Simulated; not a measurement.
A structure of (BaHfO3)4/(BaSnO3)4 cubic perovskite (001) superlattice on KTaO3 -3.0% (untilted and non-polar, as the cell's symmetry holds it, where a distortion can lie lower) off equilibrium:

```yaml
crystal:
  lattice:
    - [3.90386, 0.00000, 0.00000]
    - [0.00000, 3.90386, 0.00000]
    - [0.00000, 0.00000, 35.18180]
  atoms:
    - { symbol: Ba, position: [0.00000, 0.00000, 0.00000] }
    - { symbol: O, position: [0.50000, 0.50000, 0.00000] }
    - { symbol: Hf, position: [0.50000, 0.50000, 0.06274] }
    - { symbol: O, position: [0.50000, 0.00000, 0.06274] }
    - { symbol: O, position: [0.00000, 0.50000, 0.06274] }
    - { symbol: Ba, position: [0.00000, 0.00000, 0.12548] }
    - { symbol: O, position: [0.50000, 0.50000, 0.12548] }
    - { symbol: Hf, position: [0.50000, 0.50000, 0.18822] }
    - { symbol: O, position: [0.50000, 0.00000, 0.18822] }
    - { symbol: O, position: [0.00000, 0.50000, 0.18822] }
    - { symbol: Ba, position: [0.00000, 0.00000, 0.25096] }
    - { symbol: O, position: [0.50000, 0.50000, 0.25096] }
    - { symbol: Hf, position: [0.50000, 0.50000, 0.31371] }
    - { symbol: O, position: [0.50000, 0.00000, 0.31371] }
    - { symbol: O, position: [0.00000, 0.50000, 0.31371] }
    - { symbol: Ba, position: [0.00000, 0.00000, 0.37645] }
    - { symbol: O, position: [0.50000, 0.50000, 0.37645] }
    - { symbol: Hf, position: [0.50000, 0.50000, 0.43919] }
    - { symbol: O, position: [0.50000, 0.00000, 0.43919] }
    - { symbol: O, position: [0.00000, 0.50000, 0.43919] }
    - { symbol: Ba, position: [0.00000, 0.00000, 0.50193] }
    - { symbol: O, position: [0.50000, 0.50000, 0.50193] }
    - { symbol: Sn, position: [0.50000, 0.50000, 0.56419] }
    - { symbol: O, position: [0.50000, 0.00000, 0.56419] }
    - { symbol: O, position: [0.00000, 0.50000, 0.56419] }
    - { symbol: Ba, position: [0.00000, 0.00000, 0.62645] }
    - { symbol: O, position: [0.50000, 0.50000, 0.62645] }
    - { symbol: Sn, position: [0.50000, 0.50000, 0.68871] }
    - { symbol: O, position: [0.50000, 0.00000, 0.68871] }
    - { symbol: O, position: [0.00000, 0.50000, 0.68871] }
    - { symbol: Ba, position: [0.00000, 0.00000, 0.75097] }
    - { symbol: O, position: [0.50000, 0.50000, 0.75097] }
    - { symbol: Sn, position: [0.50000, 0.50000, 0.81322] }
    - { symbol: O, position: [0.50000, 0.00000, 0.81322] }
    - { symbol: O, position: [0.00000, 0.50000, 0.81322] }
    - { symbol: Ba, position: [0.00000, 0.00000, 0.87548] }
    - { symbol: O, position: [0.50000, 0.50000, 0.87548] }
    - { symbol: Sn, position: [0.50000, 0.50000, 0.93774] }
    - { symbol: O, position: [0.50000, 0.00000, 0.93774] }
    - { symbol: O, position: [0.00000, 0.50000, 0.93774] }
```

Calculation: PBE (plane waves to 420 eV, PAW). No spin–orbit coupling. Its k-point mesh 8×8×1, Fermi–Dirac width 0.01 eV.

What forces act on the atoms (eV/Å, in the order given), and what is the pressure?


| atom | Fx | Fy | Fz |
|---|---|---|---|
| Ba1 | 0.000 | 0.000 | -0.112 |
| O2 | 0.000 | 0.000 | 0.176 |
| Hf3 | 0.000 | 0.000 | -0.025 |
| O4 | 0.000 | 0.000 | 0.028 |
| O5 | 0.000 | 0.000 | 0.028 |
| Ba6 | 0.000 | 0.000 | -0.015 |
| O7 | 0.000 | 0.000 | -0.025 |
| Hf8 | 0.000 | 0.000 | 0.001 |
| O9 | 0.000 | 0.000 | 0.001 |
| O10 | 0.000 | 0.000 | 0.001 |
| Ba11 | 0.000 | 0.000 | 0.000 |
| O12 | 0.000 | 0.000 | 0.000 |
| Hf13 | 0.000 | 0.000 | -0.001 |
| O14 | 0.000 | 0.000 | -0.001 |
| O15 | 0.000 | 0.000 | -0.001 |
| Ba16 | 0.000 | 0.000 | 0.015 |
| O17 | 0.000 | 0.000 | 0.025 |
| Hf18 | 0.000 | 0.000 | 0.025 |
| O19 | 0.000 | 0.000 | -0.028 |
| O20 | 0.000 | 0.000 | -0.028 |
| Ba21 | 0.000 | 0.000 | 0.112 |
| O22 | 0.000 | 0.000 | -0.176 |
| Sn23 | 0.000 | 0.000 | -0.010 |
| O24 | 0.000 | 0.000 | -0.030 |
| O25 | 0.000 | 0.000 | -0.030 |
| Ba26 | 0.000 | 0.000 | 0.007 |
| O27 | 0.000 | 0.000 | 0.004 |
| Sn28 | 0.000 | 0.000 | 0.000 |
| O29 | 0.000 | 0.000 | -0.001 |
| O30 | 0.000 | 0.000 | -0.001 |
| Ba31 | 0.000 | 0.000 | 0.000 |
| O32 | 0.000 | 0.000 | 0.000 |
| Sn33 | 0.000 | 0.000 | 0.000 |
| O34 | 0.000 | 0.000 | 0.001 |
| O35 | 0.000 | 0.000 | 0.001 |
| Ba36 | 0.000 | 0.000 | -0.007 |
| O37 | 0.000 | 0.000 | -0.004 |
| Sn38 | 0.000 | 0.000 | 0.010 |
| O39 | 0.000 | 0.000 | 0.030 |
| O40 | 0.000 | 0.000 | 0.030 |

Pressure: 21.23 GPa.
